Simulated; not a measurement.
The slab is alpha-Al2O3(0001), fully hydroxylated, (sqrt3 x sqrt3)R30 cell, 3 oxygen layers, lowest OH layer fixed; cell 8.3 x 8.3 Å at 120°; about 4 Å thick over the host's atoms, 18 atoms held. The numbers are results of PBE-D3(BJ) (plane waves to 420 eV, PAW), not measurements. Sampling: 1x1x1 k points. The slab states were run without spin polarisation. Results hold for this slab, coverage and mesh. All energies are electronic energies at 0 K, without vibrations.

End point of the saddle search for this step (that it has no second negative curvature is not shown): H2O attacks the fragment of BF3 (twice exchanged) and HF forms, starting from the surface left by an earlier step (the surface fragment of BF3 exchanges a second ligand with a neighbouring O-H group), after HF has left. Atoms near the reaction:

```
atom     x (Å)  y (Å)  z (Å)
------  ------  -----  -----
O(1)    -2.020  2.828  6.476
O(3)    -3.876  4.166  6.231
O(6)    -1.579  5.416  6.123
O(7)    -4.108  1.216  6.108
Al(9)   -2.479  1.412  5.345
Al(13)  -2.388  4.168  4.869
H(54)   -1.434  5.024  6.997
H(55)   -4.671  2.013  6.136
H(56)   -6.563  2.998  7.082
B(a0)   -3.038  3.529  7.097
F(a1)   -3.909  2.594  8.335
O(c0)   -2.643  4.369  8.382
H(c1)   -3.354  3.502  8.822
H(c2)   -3.157  5.198  8.325
```

Task: Which atoms move along the unstable mode, and how sharp is the barrier?

Result: 
| atom | x | y | z (unit mode) |
|---|---|---|---|
| H(c1) | -0.35 | -0.60 | -0.05 |
| F(a1) | -0.12 | -0.04 | 0.48 |
| B(a0) | 0.26 | 0.37 | -0.07 |
| O(c0) | 0.07 | 0.01 | -0.22 |
The curvature along the mode is -7.7 eV/Å^2 (its overall sign is arbitrary for the vector); the point lies 1.48 eV over the start.
